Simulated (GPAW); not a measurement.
Worked example: self-consistent single point of YMg₂ (P6_3/mmc, 6 atoms in the cell) in GPAW.

Level of theory: LDA (Perdew-Wang 92), GPAW PAW datasets LDA (gpaw-data 1.0.1) (plane waves; GPAW).

The change in words: lattice scaled by 0.98. Reference geometry:
```
YMg2
1.0
    3.33219     0.00000     0.00000
   -1.66610     2.88576     0.00000
    0.00000     0.00000    16.70916
Y Mg
2 4
Direct
  0.33333   0.66667   0.25000
  0.66667   0.33333   0.75000
  0.66667   0.33333   0.42109
  0.33333   0.66667   0.57891
  0.33333   0.66667   0.92109
  0.66667   0.33333   0.07891
```

Reference input (self-consistent single point, DFT LDA (Perdew-Wang 92), plane waves, GPAW PAW datasets LDA (gpaw-data 1.0.1)): mode = pw; ecut = 800 eV; xc = LDA; kpts = 8 8 2; mesh shift (steps) = 0 0 0; occupations.name = fermi-dirac; occupations.width = 0.1 eV; nbands = -10; convergence.density = 1e-05 e/electron; convergence.energy = 1e-05 eV/electron; symmetry.symmorphic = false; symmetry.tolerance = 0.0005. This run's input differs from it in these lines:

```diff
@@ -5,5 +5,5 @@
 atoms = Atoms(['Y', 'Y', 'Mg', 'Mg', 'Mg', 'Mg'],
-              cell=[[3.332190, 0.000000, 0.000000],
-                    [-1.666095, 2.885761, 0.000000],
-                    [0.000000, 0.000000, 16.709160]],
+              cell=[[3.265546, 0.000000, 0.000000],
+                    [-1.632773, 2.828046, 0.000000],
+                    [0.000000, 0.000000, 16.374977]],
               scaled_positions=[[0.333333, 0.666667, 0.250000],
```

Output (repeated stretches shortened):

```
     iter     time        total  log10-change:
                         energy   eigst   dens
iter:   1 --:--:--   -18.640488
iter:   2 --:--:--   -18.202086   -0.69  -1.34
iter:   3 --:--:--   -18.022309   -1.58  -1.49
iter:   4 --:--:--   -17.955576   -2.16  -1.64
iter:   5 --:--:--   -17.921282   -2.12  -1.76
iter:   6 --:--:--   -17.917714   -3.28  -2.36
iter:   7 --:--:--   -17.899592   -2.97  -2.33
iter:   8 --:--:--   -17.899399   -4.50  -3.12
iter:   9 --:--:--   -17.899302c  -5.42  -3.36
iter:  10 --:--:--   -17.898991c  -4.85  -3.39
iter:  11 --:--:--   -17.899133c  -6.33  -3.74
iter:  12 --:--:--   -17.899112c  -6.96  -3.94
iter:  13 --:--:--   -17.899115c  -6.47  -3.96
iter:  14 --:--:--   -17.899119c  -7.85c -4.60
iter:  15 --:--:--   -17.899117c  -8.60c -4.63
iter:  16 --:--:--   -17.899117c  -8.45c -4.70
iter:  17 --:--:--   -17.899121c  -8.09c -4.74
iter:  18 --:--:--   -17.899121c  -8.70c -4.76
iter:  19 --:--:--   -17.899118c  -9.33c -4.80
iter:  20 --:--:--   -17.899120c  -8.53c -4.93
iter:  21 --:--:--   -17.899121c  -9.13c -5.21c
Converged after 21 iterations.

Dipole moment: (-0.000000, 0.000000, -0.000000) |e|*Ang

Energy contributions relative to reference atoms: (reference = -205684.692913)

Kinetic:         -6.270915
Potential:      +14.391619
External:        +0.000000
XC:             -25.306244
Entropy (-ST):   -0.207585
Local:           -0.609788
SIC:             +0.000000
--------------------------
Free energy:    -18.002914
Extrapolated:   -17.899121

Showing only first 2 kpts
 Kpt  Band  Eigenvalues  Occupancy
  0    29      2.87710    2.00000
  0    30      3.96771    1.99852
  0    31      4.45870    1.81752
  0    32      6.91437    0.00000

  1    29      2.21057    2.00000
  1    30      4.28161    1.96640
  1    31      4.28161    1.96640
  1    32      6.91444    0.00000

Fermi level: 4.68856

No gap
   [... lines left out ...]
  0 Y     0.00000   -0.00000   -0.00000
  1 Y     0.00000    0.00000    0.00000
  2 Mg   -0.00000    0.00000    0.02379
  3 Mg    0.00000    0.00000   -0.02379
  4 Mg   -0.00000    0.00000    0.02379
  5 Mg   -0.00000   -0.00000   -0.02379

Stress tensor:
     0.001567     0.000000     0.000000
     0.000000     0.001567     0.000000
     0.000000     0.000000     0.010616
Stress (GPa, Voigt): [0.2511 0.2511 1.7009 0.     0.     0.    ]
```

The run converged in 21 iterations. GPAW prints stress with tension positive. Against the reference run the free energy falls by 17.1 meV/atom, the pressure goes from -2.65 to -0.73 GPa and the forces on Mg reverse direction at nearly the same size (0.022 to 0.024 eV/Å).

The starting cell comes from a database of computed structures (which also holds hypothetical and non-ambient phases and stackings), without a prior relaxation at this level. It is a hypothetical layered ordering of Y and Mg on an hcp lattice, not the known C14 Laves phase of YMg₂, which has the same space group. For this run, on top of that: lattice scaled by 0.98.

Cost on one core of a shared machine: roughly 2 min.
